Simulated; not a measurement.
The parent structure is ZnSnP2 in the chalcopyrite structure (space group I-42d, No. 122; a = 5.702 Å, c = 11.436 Å). Axes: x, y, z lie along a, b, c of the conventional cell.

(Cell as relaxed with PBE.)

Levels (PAW): PBE (420 eV, spin-orbit coupling left out); PBEsol (420 eV, without spin-orbit coupling).

Each level relaxes its own structure.

| base | PBE | PBEsol |
|---|---|---|
| volume per atom | 23.24 Å³ | 22.28 Å³ |
| lattice parameter a | 5.702 Å | 5.622 Å |
| band gap | 0.68 eV | 0.80 eV |

Now apply this change: tensile biaxial strain of 4.05 % in the plane normal to [001], as in epitaxy on a mismatched substrate; the out-of-plane cell vector and the atoms relax.

```json
[
 {"quantity": "ratio −ε⊥/ε∥", "PBE": "0.95", "PBEsol": "…"},
 {"quantity": "gap character", "PBE": "direct at Γ", "PBEsol": "…"},
 {"quantity": "valence-band top at Γ (three highest levels, from the VBM)", "PBE": "0.00, -0.34, -0.34 eV", "PBEsol": "…"},
 {"quantity": "electron mass", "PBE": "0.029 mₑ out of plane, 0.050 mₑ in plane (at Γ)", "PBEsol": "…"},
 {"quantity": "hole mass", "PBE": "0.029 mₑ out of plane, 0.40 mₑ in plane (at Γ)", "PBEsol": "…"}
]
```

What does PBEsol give?


- ratio −ε⊥/ε∥, PBEsol: 1.02
- gap character, PBEsol: direct at Γ
- valence-band top at Γ (three highest levels, from the VBM), PBEsol: 0.00, -0.36, -0.36 eV
- electron mass, PBEsol: 0.039 mₑ out of plane, 0.059 mₑ in plane (at Γ)
- hole mass, PBEsol: 0.038 mₑ out of plane, 0.37 mₑ in plane (at Γ)

PBE's ratio −ε⊥/ε∥ lies 0.07 below PBEsol's; the two agree on the gap character. Neither level is exact; PBEsol is the comparison here, not a measurement.

Effective masses come from finite differences of ±0.01 Å⁻¹. Whether these cells are dynamically stable was not tested.
